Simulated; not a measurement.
**A computed series for GeF4: pressure series**

Base system: GeF4 (space group I-43m, No. 217; a = 5.629 Å).

Cell and atoms are relaxed at each pressure.

Calculations: PBEsol, PAW, 420 eV (spin-orbit coupling left out), earlier PAW set.

| pressure (GPa) | volume per atom (Å³/atom) |
|---|---|
| 0 | 17.833 |
| 0.3 | ? |
| 0.7 | 15.885 |
| 1.5 | 14.826 |
| 3 | 13.702 |
| 5 | 12.807 |
| 7.5 | 12.074 |
| 10 | 11.549 |

Q: Fit the third-order Birch–Murnaghan form P(V) = (3B₀/2)[(V₀/V)^(7/3) − (V₀/V)^(5/3)]·[1 + (3/4)(B₀′ − 4)((V₀/V)^(2/3) − 1)] (squares taken in P) to the rows shown and predict the withheld row.

A: Least squares on the printed values gives V₀ = 18.029 Å³/atom, B₀ = 2.37 GPa, B₀′ = 15.0; this predicts 16.710 Å³/atom, and the run gives 16.791 Å³/atom, 0.081 higher.

Load acts through the strain it causes; cell and atoms are relaxed under it. No phonon test of stability was made. Competing high-pressure phases were not computed.
